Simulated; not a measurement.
The parent structure is LaNiO₃ in the cubic perovskite structure (space group Pm-3m, No. 221; non-magnetic; a cell from a computed database, its experimental status unchecked).

```cif
data_LaNiO3
_chemical_formula_sum 'La1 Ni1 O3'
_space_group_name_H-M_alt 'P 1'
_space_group_IT_number 1
_cell_length_a 3.78087
_cell_length_b 3.78087
_cell_length_c 3.78087
_cell_angle_alpha 90.000
_cell_angle_beta 90.000
_cell_angle_gamma 90.000
loop_
_space_group_symop_operation_xyz
  'x, y, z'
loop_
_atom_site_label
_atom_site_type_symbol
_atom_site_fract_x
_atom_site_fract_y
_atom_site_fract_z
_atom_site_occupancy
La1 La 0.50000 0.50000 0.50000 1
Ni1 Ni 0.00000 0.00000 0.00000 1
O1 O 0.50000 0.00000 0.00000 1
O2 O 0.00000 0.50000 0.00000 1
O3 O 0.00000 0.00000 0.50000 1
```

The values are results of plane-wave PAW DFT at the PBEsol level (unnamed code 420 eV), scalar-relativistic without spin-orbit coupling, not measurements.

Base values:

- Magnetic state = non-magnetic
- Largest site moment = 0.00 μB
- Lattice parameter a = 3.781 Å
- Band gap = zero

Perturbation: full substitution Ni → Co, then cell and atoms are relaxed.

Tabulated Pauling electronegativity and covalent radius: Ni 1.91, 1.24 Å; Co 1.88, 1.26 Å.

Q: Estimate the effect on the magnetic state.

A: The magnetic state goes from non-magnetic to ferromagnetic.

Q: Predict the new largest site moment.

A: The largest site moment goes from zero to 1.16 μB.

Q: Predict the new lattice parameter a.

A: The lattice parameter a hardly changes: 3.781 Å before and 3.778 Å after, a difference too small to read as a trend.

Q: What does the calculation give for the band gap after the change?

A: The band gap is still zero.

Stability against distortions was not tested. Starting moments died away, wholly or in part, for the base; another magnetic solution may exist. No Hubbard U is applied and the magnetic state is the run's own (LaCoO3 ferromagnetic; LaNiO3 non-magnetic); small cells can't hold the antiferromagnetic order that many such compounds have, so gaps and moments can be off. Real LaCoO3 is rhombohedral and, at low temperature, a low-spin non-magnetic insulator, so the ferromagnetic metal found here belongs to this functional and the ideal cubic cell. Spin-polarised in the final run: LaCoO3; the other runs are not. An odd electron count without spin: LaNiO3. Many cubic perovskites are stable only at high temperature; tilts and polar distortions were not tested.
